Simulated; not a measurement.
Consider a (0001) superlattice of 6 layers of ZnS and 14 of CdS (both in the wurtzite type), in-plane lattice that of ZnS; the cell holds Zn6S20Cd14 (ZnS held in this type, which need not be the stable form).

Level of theory: PBE (plane waves to 420 eV, PAW). Scalar-relativistic, without spin–orbit coupling; PBE gaps are too small against experiment. Its k-point mesh 9×9×1, Fermi–Dirac width 0.01 eV.

Predict its period and gap.


- period: 70.18 Å
- in-plane lattice vector: 3.845 Å
- strain of bulk CdS held on this lattice, in plane and along the normal: -8.37 %, then +7.21 %
- PBE gap of the superlattice over the mesh and listed points off it: 0.09 eV
- slope of the mean potential energy in ZnS: +6.5 MV/cm × e
- slope of the mean potential energy in CdS: -2.3 MV/cm × e
